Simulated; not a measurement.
Defect migration in chalcopyrite CuInS2: interstitial Cu, charge state +1. The step: a concerted move, in which Cu travels most; the atom moves 1.59 Å along (0.05, -0.19, 0.10) of the unit cell; the moving atom starts with neighbours Cu at 2.41; 2 S at 2.14 Å and ends with Cu at 2.45, Cu at 2.62; S at 2.17, S at 2.23, S at 2.79 Å. A PBE band (plane-wave PAW, one k-point at (0.250, 0.250, 0.250), 64 host sites, 53 SCF runs with any check of the saddle's order, static, no finite-size correction) gives a forward barrier of 0.065 eV. The saddle point's order was not checked. The charge state is imposed; whether it is stable for some Fermi level was not computed. Sites that were not tried may lie lower. The start lies 0.041 eV above the lowest site run (PBE).

Single points at the band's start and saddle point can refine it. Rough cost of one point, in units of the band's mean SCF on the same machine:

| Level | Cost of one point |
|---|---|
| PBE, a 2×2×2 k-point mesh shifted by half a step | about 5 |
| r2SCAN at 500 eV, one k-point at (0.250, 0.250, 0.250) | about 3 |

Q: Which of these move the barrier by more than 0.1 eV, and how far does each move it?

A: Not one does. PBE, a 2×2×2 k-point mesh shifted by half a step: +0.01 eV; r2SCAN at 500 eV, one k-point at (0.250, 0.250, 0.250): +0.02 eV. Each functional is compared with PBE at the same k-points.

The program is a code for electronic structure.
